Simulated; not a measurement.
Base system: KBr in the rock salt structure (space group Fm-3m, No. 225; a = 6.705 Å). Axes: x, y, z lie along the cube axes.

Structures relaxed with PBE (plane waves to 420 eV, PAW, without spin-orbit coupling).

Base:

Simulated powder pattern, Co Kα, λ = 1.79026 Å (kinematic, ideal powder, no thermal factors, no anomalous dispersion; the 10 strongest lines at most, above 2 %, up to 2θ = 90°):

```
2θ (°)  I/Imax (%)    hkl
------  ----------  -----
26.74           21  (111)
30.97          100  (200)
44.37           73  (220)
52.56           11  (311)
55.09           25  (222)
64.55           12  (400)
71.17          4.9  (331)
73.31           32  (420)
81.68           24  (422)
87.84          4.2  (511)
```

The change: compressive biaxial strain of 0.83 % in the plane normal to [111], as in epitaxy on a mismatched substrate; the out-of-plane cell vector and the atoms relax.

Task: Where do the lines fall after the change?

Result: 
Simulated powder pattern, Co Kα, λ = 1.79026 Å (kinematic, ideal powder, no thermal factors, no anomalous dispersion; the 10 strongest lines at most, above 2 %, up to 2θ = 90°):

| 2θ (°) | I/Imax (%) | hkl |
|---|---|---|
| 26.92 | 15 | (1 1 -1) |
| 31.06 | 100 | (200) |
| 44.25 | 37 | (220) |
| 44.76 | 36 | (2 0 -2) |
| 54.61 | 6.5 | (222) |
| 55.48 | 19 | (2 2 -2) |
| 64.76 | 11 | (400) |
| 73.19 | 16 | (420) |
| 73.93 | 16 | (4 0 -2) |
| 82.16 | 12 | (4 2 -2) |

The indices refer to the base's conventional cell; one index is shown for lines that coincide. The space group is now R-3m (No. 166).

Stability against distortions was not tested.

The program is a quantum-chemistry and plane-wave code.
